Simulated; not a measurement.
SrTe (Pm-3m, No. 221, 2 atoms in the cell; start mp-10653; a measured phase of this formula has another space group) was calculated with r²SCAN+SOC (plane waves, PAW).

Settings: plane-wave cutoff 560 eV, 8×8×8 k mesh, Fermi–Dirac smearing 0.01 eV, PAW data made under PBE.

Cell (relaxed with PBEsol):

Space group Pm-3m (No. 221); a = 4.015 Å, b = 4.015 Å, c = 4.015 Å, α = 90.00°, β = 90.00°, γ = 90.00°

```tsv
atom	site	symmetry	x	y	z
Sr	1a	m-3m	0.0000	0.0000	0.0000
Te	1b	m-3m	0.5000	0.5000	0.5000
```

Task: Predict the band gap and direct gap at Γ.

Result: 
* **band gap**: 0.82 eV (direct)
* **direct gap at Γ**: 1.68 eV

Note: cell and atoms aren't relaxed at this level (pressure 2.0 GPa).

The result took very roughly 80 core-seconds.

A start named mp-… is a Materials Project structure, which need not be a measured phase.

The program is a code for electronic structure.
